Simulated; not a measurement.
Rh: response to strain

The reference is Rh in the fcc (Cu type) structure (space group Fm-3m, No. 225; a = 3.802 Å; relaxed with 0.1 eV smearing). Axes: x, y, z lie along the cube axes.

Strains are applied to the cell and any free atomic positions relax.

Computed with Kohn–Sham DFT with the r2SCAN functional, run with PAW and 500 eV plane waves, scalar-relativistic without spin-orbit coupling.

Candidates:
(a) tensor shear ε_xy = +0.86 %
(b) tensor shear ε_xy = +2.00 %
(c) tensor shear ε_xy = +0.57 %
(d) tensor shear ε_xy = +0.29 %
(e) tensor shear ε_xy = +1.71 %

Notes on the quantities. energy relative to the base: free energy F.

**Question.** Order them by energy relative to the base, highest first.

**Answer.** (b) tensor shear ε_xy = +2.00 % (+13 meV/atom), (e) tensor shear ε_xy = +1.71 % (+9.8 meV/atom), (a) tensor shear ε_xy = +0.86 % (+2.5 meV/atom), (c) tensor shear ε_xy = +0.57 % (+1.1 meV/atom), (d) tensor shear ε_xy = +0.29 % (+0.3 meV/atom)

Whether these cells are dynamically stable was not tested. All final runs are without spin polarisation.
